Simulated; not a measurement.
Structure of molten silicon carbide (Si$_{24}$C$_{40}$) (periodic cell): The frame is taken from the liquid, at a set temperature of 3500 K (mean kinetic temperature of the stretch 3483 K), run with the CHGNet potential and a short-range wall. The volume is set by the preparation, not predicted. It is a model cell: composition and starting density were chosen by hand, and all elements were melted together. Levels lie close to the Fermi energy in this frame, and no moments were tried. The stretch lasted under a few ps.

```yaml
crystal:
  lattice:
    - [8.96346, 0.00000, 0.00000]
    - [0.00000, 8.96346, 0.00000]
    - [0.00000, 0.00000, 8.96346]
  atoms:
    - { symbol: Si, position: [0.05742, 0.38726, 0.65368] }
    - { symbol: Si, position: [0.93592, 0.45386, 0.00080] }
    - { symbol: Si, position: [0.48002, 0.49993, 0.73760] }
    - { symbol: Si, position: [0.65143, 0.95344, 0.53515] }
    - { symbol: Si, position: [0.61003, 0.31679, 0.32098] }
    - { symbol: Si, position: [0.10299, 0.67910, 0.54532] }
    - { symbol: Si, position: [0.37224, 0.41645, 0.97432] }
    - { symbol: Si, position: [0.75279, 0.88007, 0.31012] }
    - { symbol: Si, position: [0.69365, 0.61520, 0.53146] }
    - { symbol: Si, position: [0.33048, 0.75729, 0.89473] }
    - { symbol: Si, position: [0.83418, 0.17486, 0.44496] }
    - { symbol: Si, position: [0.45650, 0.24839, 0.58365] }
    - { symbol: Si, position: [0.20488, 0.70583, 0.18630] }
    - { symbol: Si, position: [0.52628, 0.60623, 0.18241] }
    - { symbol: Si, position: [0.09869, 0.11939, 0.18132] }
    - { symbol: Si, position: [0.61171, 0.75662, 0.86389] }
    - { symbol: Si, position: [0.15893, 0.04448, 0.71499] }
    - { symbol: Si, position: [0.91273, 0.90703, 0.90855] }
    - { symbol: Si, position: [0.77443, 0.22633, 0.74260] }
    - { symbol: Si, position: [0.17378, 0.21698, 0.42255] }
    - { symbol: Si, position: [0.76559, 0.60095, 0.81058] }
    - { symbol: Si, position: [0.70793, 0.08595, 0.92233] }
    - { symbol: Si, position: [0.27209, 0.16632, 0.89708] }
    - { symbol: Si, position: [0.37367, 0.87093, 0.19507] }
    - { symbol: C, position: [0.30756, 0.88801, 0.46076] }
    - { symbol: C, position: [0.09441, 0.94815, 0.02056] }
    - { symbol: C, position: [0.73125, 0.48237, 0.39061] }
    - { symbol: C, position: [0.96533, 0.86115, 0.57861] }
    - { symbol: C, position: [0.25489, 0.77305, 0.36720] }
    - { symbol: C, position: [0.47330, 0.87726, 0.47418] }
    - { symbol: C, position: [0.18405, 0.45646, 0.81640] }
    - { symbol: C, position: [0.42253, 0.33002, 0.25594] }
    - { symbol: C, position: [0.35422, 0.42629, 0.16262] }
    - { symbol: C, position: [0.68412, 0.26777, 0.13987] }
    - { symbol: C, position: [0.28548, 0.95305, 0.58439] }
    - { symbol: C, position: [0.64458, 0.88778, 0.02958] }
    - { symbol: C, position: [0.59679, 0.23279, 0.01383] }
    - { symbol: C, position: [0.86467, 0.71790, 0.92468] }
    - { symbol: C, position: [0.37020, 0.29495, 0.38569] }
    - { symbol: C, position: [0.02370, 0.51050, 0.46060] }
    - { symbol: C, position: [0.85986, 0.40942, 0.74980] }
    - { symbol: C, position: [0.37590, 0.04287, 0.69569] }
    - { symbol: C, position: [0.74665, 0.54055, 0.24600] }
    - { symbol: C, position: [0.60650, 0.95279, 0.15729] }
    - { symbol: C, position: [0.48881, 0.70284, 0.52709] }
    - { symbol: C, position: [0.05133, 0.16519, 0.58183] }
    - { symbol: C, position: [0.53250, 0.58323, 0.96095] }
    - { symbol: C, position: [0.87251, 0.38318, 0.45598] }
    - { symbol: C, position: [0.82615, 0.31658, 0.11544] }
    - { symbol: C, position: [0.92266, 0.21362, 0.13834] }
    - { symbol: C, position: [0.32214, 0.98760, 0.85408] }
    - { symbol: C, position: [0.88860, 0.10355, 0.63160] }
    - { symbol: C, position: [0.80662, 0.66858, 0.18743] }
    - { symbol: C, position: [0.61532, 0.18832, 0.48217] }
    - { symbol: C, position: [0.12592, 0.46232, 0.34630] }
    - { symbol: C, position: [0.40048, 0.68111, 0.66016] }
    - { symbol: C, position: [0.91714, 0.09378, 0.25119] }
    - { symbol: C, position: [0.10653, 0.39827, 0.94231] }
    - { symbol: C, position: [0.82017, 0.81791, 0.48840] }
    - { symbol: C, position: [0.45777, 0.23773, 0.92824] }
    - { symbol: C, position: [0.91947, 0.64276, 0.03546] }
    - { symbol: C, position: [0.19425, 0.80347, 0.00862] }
    - { symbol: C, position: [0.07589, 0.85553, 0.67754] }
    - { symbol: C, position: [0.24735, 0.52352, 0.21262] }
```

All values below come from PBE, scalar-relativistic without spin-orbit coupling (plane waves to 420 eV, PAW). Sampling: one k-point at (1/4, 1/4, 1/4); Fermi-Dirac width 0.1 eV; no spin polarisation. One k-point is coarse where levels lie close to the Fermi energy, as here: forces can move by some tenths of an eV/Å on a denser mesh.

**Question.** What static pressure (without the ions' kinetic part) does the frame have on this sampling and cutoff?

**Answer.** 7.99 GPa

**Question.** Give the DFT forces beside those of the CHGNet potential, and the mean absolute difference of the components.

**Answer.** 
| atom | Fx | Fy | Fz | Fx CHGNet | Fy CHGNet | Fz CHGNet |
|---|---|---|---|---|---|---|
| Si1 | -1.57 | 0.50 | 0.48 | -1.78 | -0.10 | 0.19 |
| Si2 | -3.00 | -3.26 | 0.47 | -3.17 | -1.45 | -0.90 |
| Si3 | -0.26 | -0.68 | -0.59 | -0.38 | 0.15 | 0.25 |
| Si4 | -1.25 | 2.31 | 1.39 | -0.47 | 1.87 | 0.11 |
| Si5 | 0.51 | -0.20 | 0.91 | 0.57 | -0.25 | 0.91 |
| Si6 | 1.73 | 1.52 | -0.29 | 0.82 | 1.85 | -0.54 |
| Si7 | 0.10 | 1.61 | -4.07 | 0.44 | 1.80 | -4.62 |
| Si8 | 1.13 | 0.13 | -4.63 | 1.64 | 0.20 | -4.65 |
| Si9 | -1.16 | 2.87 | 2.22 | -0.73 | 3.21 | 1.95 |
| Si10 | 4.34 | 1.06 | -5.72 | 3.64 | 0.83 | -4.18 |
| Si11 | 0.40 | 0.14 | -0.36 | -0.93 | 0.30 | -0.54 |
| Si12 | -0.51 | 0.19 | 0.98 | -1.43 | 0.51 | 0.43 |
| Si13 | -3.69 | -0.33 | -0.10 | -2.52 | 1.15 | -1.05 |
| Si14 | -0.03 | 0.16 | -1.49 | 0.33 | -0.03 | -2.19 |
| Si15 | 2.56 | -1.66 | -1.60 | 2.18 | -1.18 | -1.06 |
| Si16 | -3.67 | 4.59 | 2.06 | -3.83 | 2.95 | 1.46 |
| Si17 | -2.47 | -0.39 | 0.97 | -0.98 | -0.20 | -0.23 |
| Si18 | 1.87 | 3.51 | 0.48 | 1.36 | 2.47 | -0.28 |
| Si19 | 0.22 | 1.17 | -1.76 | -0.14 | 0.67 | -1.53 |
| Si20 | -0.27 | 1.33 | -3.12 | -0.13 | 2.08 | -2.80 |
| Si21 | 2.09 | -6.31 | -5.70 | 1.91 | -6.92 | -4.83 |
| Si22 | -0.26 | -2.68 | 0.71 | -0.34 | -2.00 | 1.38 |
| Si23 | -1.04 | 1.60 | 2.64 | -1.52 | 1.57 | 2.20 |
| Si24 | 4.55 | 2.84 | 0.29 | 2.73 | 1.03 | 0.05 |
| C25 | 3.15 | -0.84 | -4.02 | 3.49 | -1.36 | -4.29 |
| C26 | -0.09 | -1.94 | -0.16 | 1.37 | -2.61 | -0.08 |
| C27 | 1.46 | -4.44 | 0.91 | 2.12 | -3.78 | 1.51 |
| C28 | -4.41 | -1.12 | -2.51 | -3.11 | -2.19 | -2.75 |
| C29 | -3.47 | 0.06 | 0.83 | -2.11 | 1.06 | 2.28 |
| C30 | 1.71 | -4.23 | -0.90 | 0.97 | -4.69 | -0.65 |
| C31 | -0.13 | -1.31 | 2.19 | -0.44 | -1.94 | 2.05 |
| C32 | 1.01 | -0.73 | 0.70 | 1.39 | -0.88 | -0.43 |
| C33 | -0.80 | 2.37 | 0.52 | -0.47 | 1.81 | 0.52 |
| C34 | -3.91 | 0.85 | -0.99 | -3.38 | 0.47 | -1.06 |
| C35 | 0.83 | 3.71 | 4.15 | -0.12 | 3.88 | 4.86 |
| C36 | -0.33 | 1.13 | -1.62 | -0.21 | 1.90 | -0.75 |
| C37 | -2.05 | -0.63 | -0.77 | -0.82 | -1.07 | -1.63 |
| C38 | 0.21 | 3.76 | -4.10 | 0.11 | 2.78 | -2.75 |
| C39 | -3.59 | -2.53 | 6.49 | -2.42 | -2.35 | 5.83 |
| C40 | -0.37 | -3.10 | -0.51 | 0.21 | -3.05 | -1.47 |
| C41 | 0.78 | 1.46 | 1.35 | 0.44 | 2.44 | 2.04 |
| C42 | -0.28 | -1.09 | -1.05 | -1.30 | -1.03 | -0.07 |
| C43 | 0.30 | 3.04 | -1.04 | -1.31 | 2.88 | -1.60 |
| C44 | -0.34 | -1.64 | 0.98 | -1.13 | -2.04 | 0.86 |
| C45 | 0.24 | 2.65 | 1.62 | -0.23 | 2.15 | 1.12 |
| C46 | 0.20 | 1.75 | 1.64 | -0.80 | 1.70 | 2.29 |
| C47 | -1.02 | 0.16 | -0.34 | -0.77 | -0.57 | 0.95 |
| C48 | -0.48 | 3.84 | -0.91 | -0.40 | 4.35 | -0.99 |
| C49 | 1.75 | 4.08 | -2.90 | 0.33 | 3.32 | -1.70 |
| C50 | 3.20 | -4.94 | 2.50 | 2.61 | -3.98 | 1.72 |
| C51 | 2.56 | -4.11 | -3.54 | 2.45 | -2.01 | -2.87 |
| C52 | 2.25 | 0.06 | -2.70 | 3.14 | 0.40 | -2.05 |
| C53 | 2.00 | -0.21 | -0.79 | 1.98 | 0.37 | -0.87 |
| C54 | 3.13 | -1.99 | -0.41 | 3.54 | -2.44 | -0.25 |
| C55 | 2.59 | -1.56 | -1.66 | 1.89 | -1.12 | -0.88 |
| C56 | 1.07 | -1.74 | 0.36 | 1.33 | -1.06 | -0.59 |
| C57 | -3.86 | -0.96 | 2.80 | -3.06 | -0.82 | 2.31 |
| C58 | 5.22 | 0.41 | -2.91 | 5.18 | -0.43 | -2.99 |
| C59 | 1.85 | -0.44 | 3.34 | 2.06 | -0.43 | 4.39 |
| C60 | 2.59 | 1.85 | 1.91 | 2.85 | 0.98 | 2.63 |
| C61 | -1.18 | -0.85 | 7.74 | -1.58 | 0.22 | 7.00 |
| C62 | -5.74 | 3.75 | 5.16 | -4.74 | 3.81 | 4.24 |
| C63 | -1.26 | -1.26 | -0.02 | -2.26 | -2.06 | 0.23 |
| C64 | -5.12 | -3.29 | 4.48 | -4.10 | -3.11 | 4.35 |
(forces in eV/Å)
Mean absolute difference 0.603 eV/Å against an r.m.s. DFT component of 2.46 eV/Å.
